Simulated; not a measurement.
The parent structure is GaN in the rock salt structure (space group Fm-3m, No. 225; a = 4.219 Å).

The values are results of PBEsol (PAW, spin-orbit coupling left out), not measurements.

For the base:

| Property | Value |
|---|---|
| Electron mass | 0.47 mₑ along k, 0.18 mₑ across (at X) |
| Gap character | indirect, K–Γ (52 % along) → X |
| Band gap | 0.54 eV |

The change: cell and atoms relaxed at a pressure of 5 GPa.

Task: How does this affect the electron mass, gap character and band gap?

Result: The electron mass becomes 0.46 mₑ along k, 0.18 mₑ across (at X) (base: 0.47 mₑ along k, 0.18 mₑ across (at X)); the gap character remains indirect, K–Γ (52 % along) → X; the band gap goes up by 0.13 eV (0.54 eV → 0.67 eV).

Load acts through the strain it causes; cell and atoms are relaxed under it. Masses are band curvatures over ±0.01 Å⁻¹ around the edge. Along k means along the line from Γ to the band edge. No phonon test of stability was made. No other phases were tried under pressure. This is not the structure that GaN has at room temperature and ambient pressure.
